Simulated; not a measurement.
Start of a relaxation of MoTe2 on MoTe2 on MoTe2 on MoTe2 (MoTe2 trigonal-prismatic (1H); facing Te atop Te, which symmetry holds and which is mostly a maximum against sliding):

```yaml
crystal:
  lattice:
    - [3.50361, 0.00000, 0.00000]
    - [-1.75181, 3.03422, 0.00000]
    - [0.00000, 0.00000, 41.78000]
  atoms:
    - { symbol: Te, position: [0.66667, 0.33333, 0.21541] }
    - { symbol: Mo, position: [0.33333, 0.66667, 0.25874] }
    - { symbol: Te, position: [0.66667, 0.33333, 0.30206] }
    - { symbol: Te, position: [0.66667, 0.33333, 0.37626] }
    - { symbol: Mo, position: [0.33333, 0.66667, 0.41958] }
    - { symbol: Te, position: [0.66667, 0.33333, 0.46290] }
    - { symbol: Te, position: [0.66667, 0.33333, 0.53710] }
    - { symbol: Mo, position: [0.33333, 0.66667, 0.58042] }
    - { symbol: Te, position: [0.66667, 0.33333, 0.62374] }
    - { symbol: Te, position: [0.66667, 0.33333, 0.69794] }
    - { symbol: Mo, position: [0.33333, 0.66667, 0.74126] }
    - { symbol: Te, position: [0.66667, 0.33333, 0.78459] }
```

The numbers are results of PBE+D3(BJ) (plane waves to 420 eV, PAW), not measurements. Scalar-relativistic, without spin–orbit coupling; the runs are not spin-polarised. Its k-point mesh 9×9×1, Fermi–Dirac width 0.01 eV. A dipole correction is on.

Held fixed: the whole cell; free forces relaxed under 0.012 eV/Å.

What does it relax into, and how much energy is released?

The energy falls by 1.461 eV, and the end has space group P-6m2, which the start had and the run cannot lower; the largest move of an atom within the cell is 1.361 Å (Te1).

```yaml
crystal:
  lattice:
    - [3.50361, 0.00000, 0.00000]
    - [-1.75181, 3.03422, 0.00000]
    - [0.00000, 0.00000, 41.78000]
  atoms:
    - { symbol: Te, position: [0.66667, 0.33333, 0.18284] }
    - { symbol: Mo, position: [0.33333, 0.66667, 0.22632] }
    - { symbol: Te, position: [0.66667, 0.33333, 0.26980] }
    - { symbol: Te, position: [0.66667, 0.33333, 0.36538] }
    - { symbol: Mo, position: [0.33333, 0.66667, 0.40885] }
    - { symbol: Te, position: [0.66667, 0.33333, 0.45231] }
    - { symbol: Te, position: [0.66667, 0.33333, 0.54770] }
    - { symbol: Mo, position: [0.33333, 0.66667, 0.59116] }
    - { symbol: Te, position: [0.66667, 0.33333, 0.63462] }
    - { symbol: Te, position: [0.66667, 0.33333, 0.73019] }
    - { symbol: Mo, position: [0.33333, 0.66667, 0.77368] }
    - { symbol: Te, position: [0.66667, 0.33333, 0.81715] }
```
